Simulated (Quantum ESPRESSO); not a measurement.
# Sensitivity of a calculation on LaPd₃ (P1, 4 atoms in the cell) to its settings

```
LaPd3
1.0
    4.20266     0.00000     0.00000
    0.00000     4.20266     0.00000
    0.00000     0.00000     4.20266
La Pd
1 3
Direct
  0.99188   0.99807   0.00644
  0.50232   0.00116   0.49649
  0.00376   0.50048   0.50201
  0.50203   0.50029   0.99505
```

Base run A: PBEsol, GBRV 1.5 ultrasoft (PBESOL) pseudopotentials (Quantum ESPRESSO 7.5), self-consistent single point.

Its settings: ecutwfc = 40 Ry; ecutrho = 320 Ry; occupations = smearing; smearing = marzari-vanderbilt; degauss = 0.0073499 Ry; potentials = {La: la_pbesol_v1.uspp.F.UPF, Pd: pd_pbesol_v1.4.uspp.F.UPF}; K_POINTS = automatic 5 5 5 0 0 0; conv_thr = 1e-09 Ry; mixing_beta = 0.7.

The starting cell comes from a database of computed structures (which also holds hypothetical and non-ambient phases and stackings), without a prior relaxation at this level. Its atoms were displaced at random from the sites of space group no. 221. Spin polarisation is off. In the base run, with a pressure of about -4 GPa the cell is away from its equilibrium volume at this level.

ΔF is the free energy per atom less that of run A. A dash stands where there is no value to compare (another energy zero or no entropy term, no result, no spin, no clean gap, or a mesh too coarse for one). Absolute energies have different zeros for different potentials, functionals, Hubbard and dispersion terms and are not compared across them.

Run A gave: pressure (GPa) -4.08; largest force (eV/Å) 0.291.

Runs:
- B: degauss: 0.0073499 Ry → 0.000734986 Ry
- C: lattice scaled by 1.03; ecutwfc: 40 Ry → 24 Ry; ecutrho: 320 Ry → 192 Ry
- D: nbnd: default → 38
- E: ecutwfc: 40 Ry → 52 Ry; ecutrho: 320 Ry → 416 Ry
- F: conv_thr: 1e-09 Ry → 7.3e-12 Ry
- G: ecutrho: 320 Ry → 640 Ry
- H: smearing: marzari-vanderbilt → gaussian; degauss: 0.0073499 Ry → 0.0036749 Ry
- I: mixing_beta: 0.7 → 0.2
- J: mixing_ndim: default → 2
- K: pseudopotentials: {La: la_pbesol_v1.uspp.F.UPF, Pd: pd_pbesol_v1.4.uspp.F.UPF} → {La: la_pbe_v1.uspp.F.UPF, Pd: pd_pbe_v1.4.uspp.F.UPF}; input_dft: default → vdw-df-ob86 [optB86b-vdW]

Question: What does run C change against A?

Answer: The free energy rises by 3.19 eV/atom, the pressure goes from -4.08 to -150.5 GPa and the largest force goes from 0.291 to 0.223 eV/Å. The jumps in energy and pressure are mostly an artefact of the basis, which is far too small at 24 Ry, and not the effect of stretching the lattice by 3%.

Question: What does run H change against A?

Answer: The free energy goes down by 1.0 meV/atom, the pressure moves little (-4.08 to -4.10 GPa) and the largest force moves little (0.291 to 0.292 eV/Å).

Question: What does run E change against A?

Answer: The free energy goes down by 7.0 meV/atom, the pressure hardly changes (-4.08 to -4.15 GPa) and the largest force stays at 0.291 eV/Å.

```json
[
 {"run": "A", "ΔF (meV/atom)": "0.00", "pressure (GPa)": "-4.08", "largest force (eV/Å)": "0.291"},
 {"run": "B", "ΔF (meV/atom)": "-0.24", "pressure (GPa)": "-4.09", "largest force (eV/Å)": "0.289"},
 {"run": "C", "ΔF (meV/atom)": "3185.7", "pressure (GPa)": "-150.46", "largest force (eV/Å)": "0.223"},
 {"run": "D", "ΔF (meV/atom)": "0.00", "pressure (GPa)": "-4.08", "largest force (eV/Å)": "0.291"},
 {"run": "E", "ΔF (meV/atom)": "-7.0", "pressure (GPa)": "-4.15", "largest force (eV/Å)": "0.291"},
 {"run": "F", "ΔF (meV/atom)": "0.00", "pressure (GPa)": "-4.09", "largest force (eV/Å)": "0.291"},
 {"run": "G", "ΔF (meV/atom)": "-0.01", "pressure (GPa)": "-4.08", "largest force (eV/Å)": "0.291"},
 {"run": "H", "ΔF (meV/atom)": "-1.00", "pressure (GPa)": "-4.10", "largest force (eV/Å)": "0.292"},
 {"run": "I", "ΔF (meV/atom)": "0.00", "pressure (GPa)": "-4.08", "largest force (eV/Å)": "0.291"},
 {"run": "J", "ΔF (meV/atom)": "0.00", "pressure (GPa)": "-4.08", "largest force (eV/Å)": "0.291"},
 {"run": "K", "ΔF (meV/atom)": "–", "pressure (GPa)": "-0.82", "largest force (eV/Å)": "0.318"}
]
```
